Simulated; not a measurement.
## A computed series for TiB2: response to strain

The parent structure is TiB2 (space group P6/mmm, No. 191; a = 2.994 Å, c = 3.160 Å).

Strains are applied to the cell and any free atomic positions relax.

Level of theory: LDA (plane waves to 420 eV, PAW, no spin-orbit coupling).

Candidates:
(a) isotropic strain +2.50 %
(b) isotropic strain −2.00 %
(c) isotropic strain −0.50 %
(d) isotropic strain −1.50 %

Notes on the quantities. energy relative to the base: free energy F.

Problem. Order them by energy relative to the base, highest first.

Solution. (a) isotropic strain +2.50 % (+38 meV/atom), (b) isotropic strain −2.00 % (+27 meV/atom), (d) isotropic strain −1.50 % (+15 meV/atom), (c) isotropic strain −0.50 % (+1.6 meV/atom)

TiB2 is a metal, and all final runs use a Γ-centred 13 × 13 × 10 k-mesh. No phonon test of stability was made. All final runs are without spin polarisation.

The program is a first-principles code.
